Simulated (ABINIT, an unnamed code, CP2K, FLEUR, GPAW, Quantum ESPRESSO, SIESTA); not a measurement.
**One structure in several programs: PbF2 (Fm-3m, 3 atoms in the cell)**

Self-consistent single point, at a second geometry (lattice scaled by 0.98). First geometry:

```
PbF2
1.0
    0.00000     2.97000     2.97000
    2.97000     0.00000     2.97000
    2.97000     2.97000     0.00000
Pb F
1 2
Direct
  0.00000   0.00000   0.00000
  0.25000   0.25000   0.25000
  0.75000   0.75000   0.75000
```

Shared settings, as the unnamed code writes them: kpoints.mp_grid.grid = 7 7 7; scf.occupations.method = fermi_dirac; scf.occupations.width = 0.0015 Ry. Potentials and cutoffs stand in the table.

| code | model | ΔF from the first geometry (meV/atom) | pressure (GPa) | gap on the mesh (eV) | cutoff |
|---|---|---|---|---|---|
| Quantum ESPRESSO | PBE, SSSP 1.1.2 efficiency (PBE) pseudopotentials | 31.1 | 7.58 | 4.436 | 55 Ry |
| CP2K | PBE, GPW, DZVP-MOLOPT-SR-GTH basis, GTH-PBE potentials (GTH_POTENTIALS) | 31.0 | 7.66 | 4.378 | grid 550 Ry |
| FLEUR | PBE, all-electron FLAPW (FLEUR), scalar-relativistic valence | 30.3 | – | 4.440 | Kmax 4.5 1/bohr |
| unnamed code | PBE, default PAW files | 30.2 | 7.07 | 4.440 | default |
| SIESTA | GGA PBE, numerical atomic orbitals TZP, PseudoDojo PBE standard norm-conserving potentials (rewritten from UPF to PSML) | 14.6 | 5.17 | 4.388 | grid 350 Ry |
| GPAW | PBE, GPAW PAW datasets PBE (gpaw-data 1.0.1) | 29.1 | – | 4.367 | 950 eV |
| ABINIT | PBE, PAW (JTH v2.0 PBE PAW) | 30.4 | 7.08 | 4.439 | 653 eV |

A dash marks a value that a program does not give, or that is left out as unsure.

Gaps are read on the mesh.

On the unnamed code's run: spin-orbit coupling is off.

The spread over the programs that give each value: ΔF from the first geometry within 16.5 meV/atom; pressure within 2.49 GPa; gap on the mesh within 0.073 eV.

CP2K and SIESTA use small atom-centred bases, whose incompleteness enters pressures, forces and empty levels differently from a plane-wave cutoff. FLEUR treats all electrons, but the usual bases taken here (sphere radii, linearisation, local orbitals, empty states) were not tested for convergence, so the values are no reference for the others. The unnamed code's pressure is given at a fixed set of plane waves, as the other plane-wave codes print theirs; with its correction for the finite basis it is 7.54 GPa (the shift of 0.48 GPa shows how far the cutoff is from converged). The pressure of GPAW is left out: its cutoff lies under the one at which its stress was checked. In the pressure, SIESTA (by 1.91) lies more than 1 GPa from the median of the plane-wave programs.

The starting cell has typed, rounded lattice constants, without a prior relaxation at this level. For this run, on top of that: lattice scaled by 0.98.

Left out of this page: Elk (unsound by tests on forces, stress, charge or solver warnings).

Keys are those of the unnamed code.
